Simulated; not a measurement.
For LaCl₃ (P6₃/m, No. 176; structure not from a measured cell), LDA (plane waves, PAW) gives:

- equilibrium lattice constant a: 7.314 Å
- lattice parameter c: 4.279 Å
- enthalpy of formation: -2.686 eV/atom

Problem. What does r²SCAN+rVV10 (PAW) give for the same quantities?

Solution. 
- lattice constant a: 7.462 Å (goes up by 2.0 %)
- lattice parameter c: 4.369 Å (rises by 2.1 %)
- formation enthalpy: -2.870 eV/atom (moves by -0.184 eV/atom)

Changes are worked out from the printed values.

Unless a cell is named, each level is at its own relaxed cell (LDA 24.78, r²SCAN+rVV10 26.34 Å³/atom).

Caveats: the relaxation could not lower the start's symmetry, so the cell can be a saddle point above a distorted one (LDA, r²SCAN+rVV10). The program's density-functional and Hartree–Fock values are scalar-relativistic unless marked +SOC, with PAW data made under PBE.

The program is an electronic-structure code.
